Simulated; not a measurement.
The reference is MgO in the rock salt structure (space group Fm-3m, No. 225; a = 4.254 Å). Axes: x, y, z lie along the cube axes.

Calculations: PBE (PAW; 420 eV plane waves; without spin-orbit coupling).

For the base:

| Quantity | Result |
|---|---|
| Electron mass | 0.34 mₑ (at Γ) |

It is then changed as follows: uniaxial strain ε_zz = −2.50 %, all other strain components held at zero, atoms relaxed at fixed cell.

Q: What happens to the stress, energy relative to the base and electron mass?

A: The stress (xx, yy, zz, yz, xz, xy; compression positive) is (2.37, 2.37, 7.84, 0.00, 0.00, 0.00) GPa; the energy grows by 5.6 meV/atom; the electron mass goes from 0.34 mₑ (at Γ) to 0.36 mₑ along z, 0.34 mₑ across (at Γ).

The levels and masses belong to the bands next to the band gap. Masses are band curvatures over ±0.01 Å⁻¹ around the edge. Whether these cells are dynamically stable was not tested.
